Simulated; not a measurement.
**A computed series for GeO2: response to strain**

Base system: GeO2 in the rutile structure (space group P4_2/mnm, No. 136; a = 4.488 Å, c = 2.905 Å). Axes: x, y, z lie along a, b, c of the conventional cell.

Strains are applied to the cell and any free atomic positions relax; under biaxial strain the out-of-plane vector relaxes too; under stress the whole cell relaxes.

Level of theory: PBE, no spin-orbit coupling.

```json
[
 {"variant": "base", "electron mass": "0.19 mₑ along c, 0.22 mₑ across (at Γ)", "band gap": "1.23 eV", "width of the top valence band": "1.79 eV", "shortest interatomic distance": "1.899 Å"},
 {"variant": "biaxial strain −1.97 %, plane normal [001], relaxed out of plane", "electron mass": "0.19 mₑ out of plane, 0.23 mₑ in plane (at Γ)", "band gap": "1.39 eV", "width of the top valence band": "1.83 eV", "shortest interatomic distance": "1.902 Å"},
 {"variant": "biaxial strain +1.46 %, plane normal [001], relaxed out of plane", "electron mass": "0.19 mₑ out of plane, 0.22 mₑ in plane (at Γ)", "band gap": "1.14 eV", "width of the top valence band": "…", "shortest interatomic distance": "1.896 Å"},
 {"variant": "biaxial strain +4.62 %, plane normal [001], relaxed out of plane", "electron mass": "0.19 mₑ out of plane, 0.22 mₑ in plane (at Γ)", "band gap": "…", "width of the top valence band": "…", "shortest interatomic distance": "1.887 Å"},
 {"variant": "isotropic strain −5.42 %", "electron mass": "0.30 mₑ along c, 0.37 mₑ across (at Γ)", "band gap": "3.54 eV", "width of the top valence band": "2.20 eV", "shortest interatomic distance": "1.814 Å"},
 {"variant": "uniaxial stress, 5 GPa compression along z", "electron mass": "…", "band gap": "1.37 eV", "width of the top valence band": "1.80 eV", "shortest interatomic distance": "1.888 Å"},
 {"variant": "uniaxial stress, 1 GPa tension along z", "electron mass": "0.19 mₑ along z, 0.22 mₑ across (at Γ)", "band gap": "1.20 eV", "width of the top valence band": "1.78 eV", "shortest interatomic distance": "1.902 Å"}
]
```

Q: What belongs in the blanks?

A: 
- biaxial strain +1.46 %, plane normal [001], relaxed out of plane, width of the top valence band: 1.74 eV
- biaxial strain +4.62 %, plane normal [001], relaxed out of plane, band gap: 1.09 eV
- biaxial strain +4.62 %, plane normal [001], relaxed out of plane, width of the top valence band: 1.62 eV
- uniaxial stress, 5 GPa compression along z, electron mass: 0.20 mₑ along z, 0.24 mₑ across (at Γ)

Effective masses come from finite differences of ±0.01 Å⁻¹. Stability under load was not tested beyond the relaxation.
